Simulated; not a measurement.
Start of a relaxation of SnS2 on SnS2 (SnS2 octahedral (1T); facing S atop S, which symmetry holds and which is mostly a maximum against sliding):

```xyz
6
Lattice="3.6643 0.0000 0.0000 -1.8321 3.1734 0.0000 0.0000 0.0000 27.0200" Properties=species:S:1:pos:R:3 pbc="T T T"
S      1.8321     1.0578     9.0000
Sn     0.0000     0.0000    10.4800
S      0.0000     2.1156    11.9600
S      0.0000     2.1156    15.0600
Sn     0.0000     0.0000    16.5400
S      1.8321     1.0578    18.0200
```

All values below come from PBE+D3(BJ) (plane waves to 420 eV, PAW). Scalar-relativistic, without spin–orbit coupling. Its k-point mesh 9×9×1, Fermi–Dirac width 0.01 eV. A dipole correction is on.

Held fixed: the whole cell; free forces relaxed under 0.012 eV/Å.

What does it relax into, and how much energy is released?

The energy falls by 0.091 eV, and the end has space group P-6m2, which the start had and the run cannot lower; the largest move of an atom within the cell is 0.280 Å (S1).

```xyz
6
Lattice="3.6643 0.0000 0.0000 -1.8321 3.1734 0.0000 0.0000 0.0000 27.0200" Properties=species:S:1:pos:R:3 pbc="T T T"
S      1.8321     1.0578     8.7199
Sn     0.0000     0.0000    10.2039
S      0.0000     2.1156    11.6865
S      0.0000     2.1156    15.3335
Sn     0.0000     0.0000    16.8161
S      1.8321     1.0578    18.3001
```
